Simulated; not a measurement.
Quick settings and what they miss: BaMg2P2 (P-3m1, 5 atoms in the cell)

Self-consistent single point.

```
CELL_PARAMETERS angstrom
      4.33797     0.00000     0.00000
     -2.16899     3.75680     0.00000
      0.00000     0.00000     7.56339
ATOMIC_POSITIONS crystal
  Ba 0.00000 0.00000 0.00000
  Mg 0.66667 0.33333 0.37814
  Mg 0.33333 0.66667 0.62186
  P  0.66667 0.33333 0.72125
  P  0.33333 0.66667 0.27875
```

Method: r2SCAN, default PAW files made with PBE (plane waves).

Base settings: basis.ecutwfc = 500 eV; kpoints.mp_grid.grid = 5 5 3; hamiltonian.xc = r2scan; hamiltonian.pseudopotentials = {kind: paw} (the program's default PAW files); scf.occupations.method = fermi_dirac; scf.occupations.width = 0.01 eV.

Tight run (finer mesh or higher cutoff; not a proven limit): basis.ecutwfc: 500 eV → 700 eV; kpoints.mp_grid.grid: 5 5 3 → 7 7 5; scf.convergence.dr2_threshold: default (1e-07 eV) → 1e-09 eV. It gave top of the valence band (on the code's own zero) 6.26 eV; gap on the k-point mesh 1.51 eV; pressure 1.18 GPa; largest force (vector length) 0.125 eV/Å.

Quick runs, as changes from the base:
- A: the base itself
- B: basis.ecutwfc: 500 eV → 300 eV; kpoints.mp_grid.grid: 5 5 3 → 3 3 3
- C: kpoints.mp_grid.grid: 5 5 3 → 4 4 4
- D: basis.ecutwfc: 500 eV → 420 eV; kpoints.mp_grid.grid: 5 5 3 → 2 2 2; hamiltonian.xc: r2scan → b3lyp [B3LYP]
- E: basis.ecutwfc: 500 eV → 420 eV; kpoints.mp_grid.grid: 5 5 3 → 3 3 3; hamiltonian.xc: r2scan → hse06 [HSE06]

Dashes: energy of D, E, another energy zero; count of D, E, another kind of functional, whose work the count does not hold.

Gaps are read on each run's own mesh, which may miss the band edges.

† marks runs with another functional, U, potentials or spin treatment: their distance from the tight run is not a convergence error alone.

The count of work is k-points × plane waves × bands × iterations; it is no time. 

Pressures in the table are the program's without its Pulay estimate, at a fixed set of plane waves; the tight run's value above holds the estimate.

The starting cell comes from a database of computed structures (which also holds hypothetical and non-ambient phases and stackings), without a prior relaxation at this level. Its lattice was rescaled by a random factor within 2.5 % of one.

```
run  energy less tight (meV/atom)  pressure less tight (GPa)  largest miss in a force vector (eV/Å)  gap on the mesh less tight (eV)  count of work / tight
---  ----------------------------  -------------------------  -------------------------------------  -------------------------------  ---------------------
A                             2.6                       0.01                                  0.001                            0.058                   0.20
B                            56.8                      -1.15                                  0.020                            0.252                  0.054
C                             7.1                       0.04                                  0.003                           -0.071                   0.21
D†                              –                       1.92                                  0.029                            0.807                      –
E†                              –                      -0.17                                  0.075                            0.608                      –
```

Among the runs at the tight run's level, the energy misses run from 2.6 to 56.8 meV/atom.

Left out of this page: 2 runs of the series with a known weakness of the program; 1 run of the series outside the window shown, repeating another row's setting, or not comparable.

Keys are those of the program.
